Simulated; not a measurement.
**SrHfO3 in the cubic perovskite structure (space group Pm-3m, No. 221)**

SrHfO₃ has the cubic space group Pm-3m (No. 221), the cubic perovskite structure, Pearson symbol cP5. Lattice parameters: a = b = c = 4.106 Å, α = β = γ = 90.00°. Sr on 1b is coordinated by 12 O at 2.903 Å (cuboctahedral). Hf on 1a sees 6 O at 2.053 Å (octahedral). O on 3d is coordinated by 2 Hf at 2.053 Å and 4 Sr at 2.903 Å (octahedral). (Neighbours: up to the widest gap in distance over summed covalent radii, below 1.35, at either atom; cation-cation and far metal-metal contacts left out.)

Level of theory: PBEsol (PAW; 420 eV plane waves; no spin-orbit coupling). k-mesh 8×8×8 (Γ-centred); smearing 0.05 eV (Fermi–Dirac).

| Property | Result |
|---|---|
| Volume per atom | 13.84 Å³ |
| Density | 7.54 g/cm³ |
| Band gap | 3.72 eV, indirect, R → Γ |
| Electron mass (degenerate bands, along [100]) | 0.33, 0.33, 2.0 mₑ |
| Lowest conduction-band minima above the VBM | Γ 3.72 eV |
| Total energy | -4156.396 eV/atom (σ→0; compares only within this code and set-up) |

Spin-orbit coupling, missing from the scalar runs, can matter with Hf. Masses are band curvatures over ±0.01 Å⁻¹ around the edge. No phonon test of stability was made. Many cubic perovskites are stable only at high temperature; tilts and polar distortions were not tested.
